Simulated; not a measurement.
## AlP, thickness series

Take AlP in the zinc blende structure (space group F-43m, No. 216; a = 5.4786 Å) as the base. Axes: x, y, z lie along the cube axes.

Free-standing slabs (2 atom(s) a layer) normal to [110] with 15 Å of vacuum; in-plane cell held at bulk.

Calculations: plane-wave PAW DFT at the r2SCAN level (unnamed code 500 eV), no spin-orbit coupling.

Notes on the quantities. excess energy per area of both faces: slab less bulk energy over the cell's area: twice a surface energy.

| change | band gap | gap character | excess energy per area of both faces |
|---|---|---|---|
| base | 1.93 eV | – | – |
| 1 layer | 0.67 eV | direct at U | – |
| 2 layers | 2.66 eV | indirect, Z–U (30 % along) → X | 1.64 J/m² |
| 3 layers | 0.71 eV | indirect, Z → X | 2.20 J/m² |
| 4 layers | 1.78 eV | indirect, Γ → k = (0.444, 0, 0) in the run's primitive reciprocal basis | 2.05 J/m² |
| 5 layers | 1.39 eV | indirect, Γ → X | 2.08 J/m² |
| 6 layers | 1.63 eV | indirect, Γ → X | 2.07 J/m² |
| 7 layers | 1.42 eV | indirect, Γ → X | 2.08 J/m² |

The excess energy carries the mismatch between the slab's and the bulk's meshes. No phonon test of stability was made. k-point labels follow each cell's own Brillouin zone.
